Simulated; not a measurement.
A 109-atom cell of O interstitial in anatase TiO2, charge 0, off equilibrium (a step of a relaxation). Computed with PBE, PAW (plane waves to 420 eV). 2×2×2 shifted k-points, no spin polarisation. The relaxation began from the geometry relaxed at the charge before, with small random moves. Other starts of this defect can end lower.

```
109
Lattice="11.396 0.000 0.000 0.000 11.396 0.000 0.000 0.000 9.701" Properties=species:S:1:pos:R:3 pbc="T T T"
Ti    -0.014    -0.016     0.000
Ti     0.003     1.915     2.404
Ti     1.794    -0.030     7.261
Ti     1.899     1.913     4.817
O     -0.012     0.008     1.988
O     -0.031    -0.899     7.750
O      0.001     1.931     0.463
O      0.009     1.950     4.451
O      1.774     0.009     5.277
O      1.881    -0.008     9.262
O      1.903     1.883     2.835
O      2.089     1.925     6.817
Ti    -0.002     3.793    -0.011
Ti    -0.003     5.697     2.409
Ti     1.913     3.771     7.247
Ti     1.905     5.710     4.830
O      0.001     3.809     1.993
O     -0.002     3.718     7.645
O     -0.002     5.698     0.397
O      0.003     5.700     4.408
O      1.891     3.802     5.248
O      1.890     3.788     9.247
O      1.904     5.703     2.828
O      1.885     5.691     6.825
Ti    -0.002     7.608    -0.001
Ti    -0.001     9.492     2.439
Ti     1.912     7.592     7.257
Ti     1.932     9.495     4.848
O      0.003     7.588     1.998
O      0.004     7.665     7.665
O      0.001     9.476     0.481
O      0.000     9.448     4.432
O      1.895     7.606     5.250
O      1.893     7.609     9.248
O      1.905     9.517     2.831
O      2.084     9.482     6.803
Ti     3.785     0.002    -0.077
Ti     3.792     1.889     2.399
Ti     5.701     0.004     7.261
Ti     5.702     1.898     4.829
O      3.802     0.005     1.973
O      3.790    -0.003     7.681
O      3.789     1.897     0.387
O      3.800     1.874     4.400
O      5.698     0.005     5.260
O      5.696     0.000     9.244
O      5.694     1.909     2.822
O      5.700     1.909     6.839
Ti     3.797     3.798    -0.018
Ti     3.794     5.706     2.400
Ti     5.699     3.803     7.253
Ti     5.700     5.702     4.827
O      3.786     3.798     1.979
O      3.815     3.851     7.691
O      3.788     5.700     0.404
O      3.801     5.707     4.411
O      5.700     3.795     5.245
O      5.699     3.792     9.273
O      5.697     5.700     2.822
O      5.700     5.704     6.811
Ti     3.803     7.598    -0.015
Ti     3.796     9.519     2.390
Ti     5.698     7.600     7.254
Ti     5.703     9.503     4.824
O      3.791     7.604     1.979
O      3.813     7.548     7.690
O      3.789     9.502     0.388
O      3.803     9.538     4.399
O      5.698     7.610     5.243
O      5.700     7.612     9.271
O      5.699     9.492     2.827
O      5.701     9.490     6.841
Ti     7.599     0.005    -0.070
Ti     7.592     1.890     2.395
Ti     9.607     0.018     7.275
Ti     9.507     1.904     4.821
O      7.591     0.003     1.974
O      7.611     0.002     7.683
O      7.604     1.901     0.392
O      7.595     1.869     4.396
O      9.630    -0.006     5.293
O      9.513     0.009     9.268
O      9.501     1.882     2.837
O      9.311     1.931     6.807
Ti     7.594     3.805    -0.017
Ti     7.602     5.701     2.404
Ti     9.490     3.791     7.244
Ti     9.505     5.707     4.830
O      7.608     3.799     1.984
O      7.584     3.853     7.688
O      7.607     5.699     0.407
O      7.598     5.706     4.406
O      9.497     3.810     5.244
O      9.503     3.790     9.248
O      9.496     5.700     2.828
O      9.518     5.701     6.832
Ti     7.596     7.606    -0.016
Ti     7.601     9.520     2.400
Ti     9.483     7.610     7.249
Ti     9.501     9.522     4.852
O      7.604     7.604     1.981
O      7.586     7.548     7.696
O      7.604     9.504     0.391
O      7.598     9.536     4.401
O      9.511     7.593     5.248
O      9.506     7.616     9.253
O      9.494     9.515     2.832
O      9.308     9.457     6.803
O      0.012     0.870     7.724
```

Question: Which atoms (counted from 1) feel the largest forces, and how much energy is released by the end of this relaxation?

Answer: 
```tsv
atom	Fx	Fy	Fz	size (eV/Å)
O6	0.17	2.55	-0.16	2.56
O109	-0.07	-2.54	-0.03	2.54
Ti75	-2.12	-0.04	-0.57	2.20
Ti3	1.97	0.30	-0.48	2.05
Ti1	0.22	0.10	1.34	1.37
```
Relaxation lowers the energy by 1.15 eV.
